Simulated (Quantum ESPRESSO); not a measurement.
# A self-consistent single point of Mo3Os (Pm-3n, 8 atoms in the cell) with Quantum ESPRESSO

Method of the run: LDA (PZ), GBRV 1.5 ultrasoft (LDA) pseudopotentials (plane waves; Quantum ESPRESSO 7.5).

Input as run:

```fortran
&control
  calculation = 'scf'
  prefix = 'Mo3Os'
  outdir = './tmp'
  pseudo_dir = './'
  tprnfor = .true.
  tstress = .true.
/
&system
  ibrav = 1
  A = 4.97629000
  nat = 8
  ntyp = 2
  ecutwfc = 40
  ecutrho = 320
  occupations = 'smearing'
  smearing = 'gauss'
  degauss = 0.0147
/
&electrons
  conv_thr = 1.0d-10
  mixing_beta = 0.5
/
ATOMIC_SPECIES
Mo    95.9500  mo_lda_v1.uspp.F.UPF
Os   190.2300  os_lda_v1.2.uspp.F.UPF
ATOMIC_POSITIONS crystal
Mo    0.25000000    0.00000000    0.50000000
Mo    0.75000000    0.00000000    0.50000000
Mo    0.50000000    0.75000000    0.00000000
Mo    0.50000000    0.25000000    0.00000000
Mo    0.00000000    0.50000000    0.75000000
Mo    0.00000000    0.50000000    0.25000000
Os    0.00000000    0.00000000    0.00000000
Os    0.50000000    0.50000000    0.50000000
K_POINTS automatic
5 5 5  0 0 0
```

The program printed (abridged):

```
     G-vector sticks info
     --------------------
     sticks:   dense  smooth     PW     G-vecs:    dense   smooth      PW
     Sum        2241    1117    325                80389    28425    4385

     bravais-lattice index     =            1
     lattice parameter (alat)  =       9.4038  a.u.
     unit-cell volume          =     831.5984 (a.u.)^3
     number of atoms/cell      =            8
     number of atomic types    =            2
     number of electrons       =       116.00
     number of Kohn-Sham states=           70
     kinetic-energy cutoff     =      40.0000  Ry
     charge density cutoff     =     320.0000  Ry
     scf convergence threshold =      1.0E-10
     mixing beta               =       0.5000
     number of iterations used =            8  plain     mixing
     Exchange-correlation= SLA  PZ   NOGX NOGC
                           (   1   1   0   0   0   0   0)

     crystal axes: (cart. coord. in units of alat)
               a(1) = (   1.000000   0.000000   0.000000 )
               a(2) = (   0.000000   1.000000   0.000000 )
               a(3) = (   0.000000   0.000000   1.000000 )

     reciprocal axes: (cart. coord. in units 2 pi/alat)
               b(1) = (  1.000000  0.000000  0.000000 )
               b(2) = (  0.000000  1.000000  0.000000 )
               b(3) = (  0.000000  0.000000  1.000000 )

     ./mo_lda_v1.uspp.F.UPF
     Pseudo is Ultrasoft + core correction, Zval = 14.0
     Using radial grid of  889 points,  6 beta functions with:
     Q(r) pseudized with  6 coefficients,  rinner =    1.000   1.000   1.000
                                                       1.000   1.000

     ./os_lda_v1.2.uspp.F.UPF
     Pseudo is Ultrasoft + core correction, Zval = 16.0
     Using radial grid of  983 points,  8 beta functions with:
     Q(r) pseudized with  8 coefficients,  rinner =    1.150   1.150   1.150
                                                       1.150   1.150   1.150
                                                       1.150

     atomic species   valence    mass     pseudopotential
     Mo               14.00    95.95000     Mo( 1.00)
     Os               16.00   190.23000     Os( 1.00)

     48 Sym. Ops., with inversion, found (24 have fractional translation)

   Cartesian axes

     site n.     atom                  positions (alat units)
         1        Mo     tau(   1) = (   0.2500000   0.0000000   0.5000000  )
         2        Mo     tau(   2) = (   0.7500000   0.0000000   0.5000000  )
         3        Mo     tau(   3) = (   0.5000000   0.7500000   0.0000000  )
         4        Mo     tau(   4) = (   0.5000000   0.2500000   0.0000000  )
         5        Mo     tau(   5) = (   0.0000000   0.5000000   0.7500000  )
         6        Mo     tau(   6) = (   0.0000000   0.5000000   0.2500000  )
         7        Os     tau(   7) = (   0.0000000   0.0000000   0.0000000  )
         8        Os     tau(   8) = (   0.5000000   0.5000000   0.5000000  )

     number of k points=    10  Gaussian smearing, width (Ry)=  0.0147
                       cart. coord. in units 2pi/alat
        k(    1) = (   0.0000000   0.0000000   0.0000000), wk =   0.0160000
        k(    2) = (   0.0000000   0.0000000   0.2000000), wk =   0.0960000
        k(    3) = (   0.0000000   0.0000000   0.4000000), wk =   0.0960000
   [... 7 lines left out ...]

     Dense  grid:    80389 G-vectors     FFT dimensions: (  54,  54,  54)

     Smooth grid:    28425 G-vectors     FFT dimensions: (  40,  40,  40)

     Initial potential from superposition of free atoms

     starting charge     114.9948, renormalised to     116.0000

     negative rho (up, down):  3.140E-01 0.000E+00

     Self-consistent Calculation

     iteration #  1     ecut=    40.00 Ry     beta= 0.50
     Davidson diagonalization with overlap
     ethr =  1.00E-02,  avg # of iterations =  2.0

     Threshold (ethr) on eigenvalues was too large:
     Diagonalizing with lowered threshold

     Davidson diagonalization with overlap
     ethr =  5.05E-04,  avg # of iterations =  2.0

     negative rho (up, down):  3.177E-01 0.000E+00

     total energy              =   -1234.42357497 Ry
     estimated scf accuracy    <       0.61099612 Ry

     iteration #  2     ecut=    40.00 Ry     beta= 0.50
     Davidson diagonalization with overlap
     ethr =  5.27E-04,  avg # of iterations =  3.6

     negative rho (up, down):  3.250E-01 0.000E+00

     total energy              =   -1234.41158440 Ry
     estimated scf accuracy    <       0.41890941 Ry

     iteration #  3     ecut=    40.00 Ry     beta= 0.50
     Davidson diagonalization with overlap
     ethr =  3.61E-04,  avg # of iterations =  3.3

     negative rho (up, down):  3.227E-01 0.000E+00

     total energy              =   -1234.50314594 Ry
     estimated scf accuracy    <       0.40396855 Ry

   [... 9 blocks of this kind left out ...]

     iteration # 13     ecut=    40.00 Ry     beta= 0.50
     Davidson diagonalization with overlap
     ethr =  1.86E-13,  avg # of iterations =  1.7

     negative rho (up, down):  3.242E-01 0.000E+00

     total energy              =   -1234.54678715 Ry
     estimated scf accuracy    <          1.6E-10 Ry

     iteration # 14     ecut=    40.00 Ry     beta= 0.50
     Davidson diagonalization with overlap
     ethr =  1.38E-13,  avg # of iterations =  2.7

     negative rho (up, down):  3.242E-01 0.000E+00

     End of self-consistent calculation

          k = 0.0000 0.0000 0.0000 (  3575 PWs)   bands (ev):

   -64.4742 -64.4740 -39.2981 -39.2067 -39.2067 -38.9324 -38.9324 -38.9324
   -23.7954 -23.7954 -23.7954 -23.7913 -23.7913 -23.7913 -14.3333 -14.3333
   -14.1551 -13.5630 -13.5630 -13.5630 -13.1701 -13.1701 -13.1701 -13.1327
   -13.1327 -13.1327 -13.0383 -13.0383 -13.0383 -12.2476 -12.2476 -12.2476
    13.7567  16.5301  16.5301  16.5928  17.4427  17.4427  17.4427  17.8532
    17.8532  17.8532  18.0394  18.7621  18.7621  18.7621  18.9239  18.9239
    18.9657  19.6911  19.6911  19.7528  19.7528  19.7528  20.4275  20.4275
    20.4275  22.3257  22.3257  22.3257  22.3728  22.3728  22.9062  22.9062
    22.9062  23.9773  23.9773  24.8516  24.8516  24.8516

          k = 0.0000 0.0000 0.2000 (  3543 PWs)   bands (ev):

   -64.4741 -64.4740 -39.2844 -39.2134 -39.1864 -38.9616 -38.9324 -38.9324
   -23.7953 -23.7953 -23.7929 -23.7920 -23.7920 -23.7899 -14.3241 -14.2700
   -14.0576 -13.5600 -13.5600 -13.5200 -13.2036 -13.2036 -13.1773 -13.1577
   -13.0873 -13.0873 -13.0510 -13.0505 -13.0505 -12.4580 -12.2482 -12.2482
    14.0990  16.1329  16.5281  16.8423  17.3589  17.3589  17.7118  17.8894
    17.8917  17.8917  17.9079  18.3480  18.6156  18.9222  18.9222  19.1151
    19.3470  19.3470  19.4266  19.6335  19.9696  20.1767  20.3215  20.8401
    20.8401  21.5196  22.1822  22.1822  22.2852  22.4342  23.1545  23.1545
    23.6915  23.7074  23.9677  24.8949  24.8949  25.0520

   [... 8 blocks of this kind left out ...]

     the Fermi energy is    21.8126 ev

!    total energy              =   -1234.54678715 Ry
     estimated scf accuracy    <          3.7E-12 Ry
     smearing contrib. (-TS)   =      -0.01352581 Ry
     internal energy E=F+TS    =   -1234.53326134 Ry

     The total energy is F=E-TS. E is the sum of the following terms:
     one-electron contribution =    -168.68416948 Ry
     hartree contribution      =     156.66292134 Ry
     xc contribution           =    -189.78095778 Ry
     ewald contribution        =   -1032.73105542 Ry

     convergence has been achieved in  14 iterations

     negative rho (up, down):  3.242E-01 0.000E+00

     Forces acting on atoms (cartesian axes, Ry/au):

     atom    1 type  1   force =     0.00000000    0.00000000    0.00000000
   [... zero for the other atoms too ...]

     Total force =     0.000000     Total SCF correction =     0.000000

     negative rho (up, down):  3.242E-01 0.000E+00
          total   stress  (Ry/bohr**3)                   (kbar)     P=     -110.23
  -0.00074936   0.00000000   0.00000000         -110.23        0.00        0.00
   0.00000000  -0.00074936   0.00000000            0.00     -110.23        0.00
   0.00000000   0.00000000  -0.00074936            0.00        0.00     -110.23

   JOB DONE.
```

The run converged in 14 iterations.

The starting cell comes from a database of computed structures (which also holds hypothetical and non-ambient phases and stackings), without a prior relaxation at this level. Spin polarisation is off. With a pressure of about -11 GPa the cell is away from its equilibrium volume at this level.

Cost on one core of a shared machine: roughly 90 s.
